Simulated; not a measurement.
# Response to strain in TlPO4

Start from TlPO4 (space group Cmcm, No. 63; a = 5.441 Å, b = 8.132 Å, c = 7.146 Å). Axes: x, y, z lie along a, b, c of the conventional cell.

Strains are applied to the cell and any free atomic positions relax; under biaxial strain the out-of-plane vector relaxes too; under stress the whole cell relaxes.

Computed with PBEsol, PAW, 420 eV (spin-orbit coupling left out).

Notes on the quantities. pressure: mean of the normal stresses, compression positive.

| variant | volume per atom | gap character | pressure | band gap |
|---|---|---|---|---|
| base | 13.18 Å³ | indirect, Y → Γ | 0.0 kbar | 0.88 eV |
| biaxial strain −3.82 %, plane normal [001], relaxed out of plane | 12.59 Å³ | indirect, Y → Γ | 34.4 kbar | 0.93 eV |
| biaxial strain −0.46 %, plane normal [001], relaxed out of plane | 13.10 Å³ | indirect, Y → Γ | 4.0 kbar | 0.89 eV |
| biaxial strain +3.14 %, plane normal [001], relaxed out of plane | 13.66 Å³ | indirect, Y → Γ | -26.6 kbar | 0.79 eV |
| isotropic strain −1.59 % | 12.56 Å³ | indirect, Y → Γ | 40.5 kbar | 1.00 eV |
| isotropic strain +1.07 % | 13.60 Å³ | indirect, Y → Γ | -22.2 kbar | 0.83 eV |
| uniaxial stress, 3 GPa compression along x | 13.12 Å³ | indirect, Y → Γ | – | 0.86 eV |
| tensor shear ε_yz = +1.54 % | 13.17 Å³ | indirect, Y₂ → Γ | 0.5 kbar | 0.89 eV |
| tensor shear ε_yz = +2.32 % | 13.17 Å³ | indirect, Y₂ → Γ | … | 0.89 eV |

**Question.** Complete the table.

**Answer.** 
- tensor shear ε_yz = +2.32 %, pressure: 1.1 kbar

Spin-orbit coupling, missing from the scalar runs, can matter with Tl. Stability under load was not tested beyond the relaxation. Labels are those of the standard path for the cell's own space group.
